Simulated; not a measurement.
A relaxation of cell and atoms of ZrO2 (Fm-3m, 3 atoms in the cell) with the program.

Method of the run: PBE, PAW files (plane waves).

```
CELL_PARAMETERS angstrom
      0.00000     2.57478     2.57478
      2.57478     0.00000     2.57478
      2.57478     2.57478     0.00000
ATOMIC_POSITIONS crystal
  Zr 0.00000 0.00000 0.00000
  O  0.25000 0.25000 0.25000
  O  0.75000 0.75000 0.75000
```

Reference input (self-consistent single point, DFT, PBE, plane waves, PAW files): basis.ecutwfc = 420 eV; kpoints.mp_grid.grid = 6 6 6; hamiltonian.xc = pbe; hamiltonian.pseudopotentials = {kind: paw} (an earlier, softer set of the program's PAW files); scf.occupations.method = fermi_dirac; scf.occupations.width = 0.05 eV. This run's input differs from it in these lines:

```diff
@@ -24,2 +24,4 @@
     width: 0.05 eV
+relax:
+  cell: {}
 output:
```

Output (repeated stretches shortened):

```
   [... SCF lines of the steps left out ...]
relax step   1: F+E_penalty+E_count = -5323.84504676 eV  Δ(F+E_penalty+E_count) = +0.000e0 eV  max|allowed force component| = 1.349e-18 eV/Å  Δτ_max = 0.0000 Å  P = -4.448 GPa  Ω = 34.139 Å³  (6 SCF iters, dr2 threshold 1.00e-7 eV, accepted)
relax step   2: F+E_penalty+E_count = -5323.85577570 eV  Δ(F+E_penalty+E_count) = -1.073e-2 eV  max|allowed force component| = 7.083e-18 eV/Å  Δτ_max = 0.0000 Å  P = +1.077 GPa  Ω = 33.338 Å³  energy of the carried Pulay correction = +2.025e-3 eV  [...]
   [... lines left out ...]
relax step   5: F+E_penalty+E_count = -5323.85421093 eV  Δ(F+E_penalty+E_count) = -5.089e-5 eV  max|allowed force component| = 5.638e-18 eV/Å  Δτ_max = 0.0000 Å  P = -0.002 GPa  Ω = 33.474 Å³  energy of the carried Pulay correction = +4.439e-5 eV  [...]
relax step   6: F+E_penalty+E_count = -5323.85421093 eV  Δ(F+E_penalty+E_count) = -8.404e-10 eV  max|allowed force component| = 5.204e-18 eV/Å  Δτ_max = 0.0000 Å  P = -0.003 GPa  Ω = 33.474 Å³  stress off target by 2.60e-3 GPa  SCF on the basis [...]
basis re-selected at this cell: Δ(F+E_penalty+E_count) = -8.404e-10 eV, ΔP = -0.001 GPa vs the last step
the relaxation is at rest under the 48 symmetry operations that the run kept from its start: a minimum is not shown …
Stability not checked: this state was not tested for a lower state beside it, because too few of the mixer's solves of this state at the end of the SCF gave a …
Free energy (F): -5323.854211 eV
Internal energy: -5323.854211 eV  (E = F + TS)
   [... lines left out ...]
Fermi energy:    13.530746 eV
  cell:  # Å, volume = 33.4743 Å³
   [... lines left out ...]
    - [-1.011113103747738e-34, 2.557960627875468, 2.557960627875468]
    - [2.557960627875468, -2.0301870783868173e-34, 2.557960627875468]
    - [2.557960627875468, 2.557960627875468, -2.038148813158236e-34]
  atoms:
    - { symbol: Zr, position: [-2.5129106873346346e-34, 6.490551349933714e-34, 6.948169136129831e-35] }
    - { symbol: O, position: [0.25, 0.25, 0.25] }
    - { symbol: O, position: [0.75, 0.75, 0.75] }
```

The run converged. 

Summary of the result:
- Free energy E − TS (on the zero of these files): -5323.8542 eV
- Top of the valence band (on the code's own zero): 11.86 eV
- Gap on the k-point mesh: 3.32 eV
- Pressure: 0.00 GPa
- Final cell: a = b = c = 3.618 Å, α = β = γ = 60.00°
- Final volume per atom: 11.16 Å³
- Relaxation steps: 6

The starting cell has typed, rounded lattice constants, without a prior relaxation at this level. Its lattice was rescaled by a random factor within 2.5 % of one. The relaxation keeps the symmetry of its start, so its end need not be a minimum. The program's pressure includes its estimate of the finite-basis (Pulay) stress.

Keys are those of the program.
